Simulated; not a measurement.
HfSi under a change: isotropic strain +0.20 %

Consider HfSi (space group Pnma, No. 62; a = 6.900 Å, b = 3.792 Å, c = 5.249 Å).

It is then changed as follows: an isotropic linear strain of +0.20 %; the atoms relax in the strained cell.

The values are results of an electronic-structure code, PBE, PAW, cutoff 420 eV, without spin-orbit coupling, earlier PAW set, not measurements. Settings: 7×12×9 k-points, 0.05 eV Fermi–Dirac smearing.

```json
[
 {"quantity": "volume per atom", "base": "17.17 Å³", "changed": "17.27 Å³", "shift": "+0.10 Å³"},
 {"quantity": "shortest interatomic distance", "base": "2.474 Å", "changed": "2.479 Å", "shift": "+0.005 Å"},
 {"quantity": "energy relative to the base (free energy F)", "base": "0 meV/atom", "changed": "+0.3 meV/atom", "shift": "+0.3 meV/atom"},
 {"quantity": "pressure (mean of the normal stresses, compression positive)", "base": "0.0 GPa", "changed": "-0.9 GPa", "shift": "-0.9 GPa"},
 {"quantity": "band gap", "base": "zero", "changed": "zero", "shift": "–"}
]
```

Final structure:

```yaml
crystal:
  lattice:
    - [6.91366, 0.00000, 0.00000]
    - [0.00000, 3.80002, 0.00000]
    - [0.00000, 0.00000, 5.25974]
  atoms:
    - { symbol: Hf, position: [0.67557, 0.25000, 0.37378] }
    - { symbol: Hf, position: [0.32443, 0.75000, 0.62622] }
    - { symbol: Hf, position: [0.82443, 0.75000, 0.87378] }
    - { symbol: Hf, position: [0.17557, 0.25000, 0.12622] }
    - { symbol: Si, position: [0.54330, 0.25000, 0.85975] }
    - { symbol: Si, position: [0.45670, 0.75000, 0.14025] }
    - { symbol: Si, position: [0.95670, 0.75000, 0.35975] }
    - { symbol: Si, position: [0.04330, 0.25000, 0.64025] }
```

With Hf present, leaving out spin-orbit coupling can change the band edges. Stability against distortions was not tested. All final runs are without spin polarisation.
